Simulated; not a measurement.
As_Si+C_Si in silicon

These are PBE, PAW (plane waves to 420 eV) values and carry that method's errors. A 2×2×2 supercell of 64 sites was used; the energies come from a 2×2×2 shifted sampling of its zone. Sites at the start: the Si site; Si 2.37 Å away. Finite-size correction: monopole term and site-potential alignment. Dielectric constants: PBE linear response of the host. Host gap at this level: 0.61 eV. A cell of this size leaves errors of a few tenths of an eV. PBE underestimates the host's gap, which shifts levels and can delocalise carriers. Spin–orbit coupling is left out. Each state is the lowest found from its start.

```csv
charge,moment (μB),point group,largest move off a lattice site (Å),image correction with alignment (eV)
+1,not spin-polarised,C3v,0.31,0.13
0†,1.0,–,0.52,0.00
−1,not spin-polarised,C3v,0.72,0.14
```

† Not settled in this cell, so no level is given: charge 0: carriers not clearly localised.

Point groups are those of the whole cell at tolerances of 0.03 and 0.1 Å ("near" where only the looser one holds); none is given for unsettled states.

All states together cost about 80 core-minutes (a rough figure).
